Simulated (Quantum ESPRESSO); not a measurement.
σyy against uniaxial strain in Cu3Au-type Al3Sc (space group 221): C12 (Quantum ESPRESSO, PBE)

```
CELL_PARAMETERS angstrom
      4.04223     0.00000     0.00000
      0.00000     4.10379     0.00000
      0.00000     0.00000     4.10379
ATOMIC_POSITIONS crystal
  Sc 0.00000 0.00000 0.00000
  Al 0.00000 0.50000 0.50000
  Al 0.50000 0.00000 0.50000
  Al 0.50000 0.50000 0.00000
```

Computed with PBE, GBRV 1.5 ultrasoft (PBE) pseudopotentials (plane waves; Quantum ESPRESSO 7.5). Settings: ecutwfc = 65 Ry; ecutrho = 520 Ry; occupations = smearing; smearing = fermi-dirac; degauss = 0.0036749 Ry; potentials = {Sc: sc_pbe_v1.uspp.F.UPF, Al: al_pbe_v1.uspp.F.UPF}; K_POINTS = automatic 16 16 16 0 0 0; conv_thr = 1e-10 Ry; mixing_beta = 0.5. The cell above is the first row's. The rows stretch one cube axis (x) by the strain ε and hold the other two. Stress is positive in tension. In all rows fractional positions and the k mesh are held.

| ε (%) | σyy (GPa) |
|---|---|
| -1.5 | -0.612 |
| -1.0 | -0.386 |
| -0.5 | -0.174 |
| 0.0 | 0.024 |
| 0.5 | 0.213 |
| 1.0 | 0.399 |
| 1.5 | 0.570 |
| 2.0 | ? |

Question: Fit σyy against ε with a parabola, and predict the withheld value at ε = 2.0.

Answer: Least squares gives σyy = 0.0250 + 0.39307·ε - 0.02014·ε². Residuals (row less fit): -0.0021, 0.0022, 0.0026, -0.0010, -0.0035, 0.0011, 0.0007; standard error 0.0028 (degrees of freedom: 4). The slope at ε = 0, 0.39307 GPa per cent, gives C12 ≈ 100 × 0.39307 = 39 GPa, for the static lattice. At the withheld row, σyy = 0.0250 + 0.39307 × 2.0 - 0.02014 × 2.0² = 0.7306 GPa. The calculation gives 0.737 GPa, 0.0064 GPa above the prediction (0.5 % of the range of σyy in the table). The row lies outside the fitted rows, so this is an extrapolation. From the scatter of the fitted rows alone, a prediction at this place has a standard error of 0.0051 GPa, so the miss is 1.2 times that.

Carrying the step between the two nearest rows on in a straight line would have given 0.741, off by 0.004; series whose last step already gives the withheld value aren't shown. The reference cell has the volume at which an earlier scan in this program and functional put its minimum by a fit. The runs keep the symmetry of the cell, so they don't test it for distortions. The unstrained cell stands at a pressure of -0.02 GPa, and the constants belong to that pressure. By symmetry this strain leaves no force on the atoms; the largest in the rows is 0.000 eV/Å. Without a gap such slopes are sensitive to mesh and smearing. Cutoffs and mesh are single choices, not tested for convergence of this quantity. Series with a scatter that would blur these digits, or in which a gap closes, are not shown. Strain series were run only where this level's volume lies within 10 % of a first guess from the measured size.
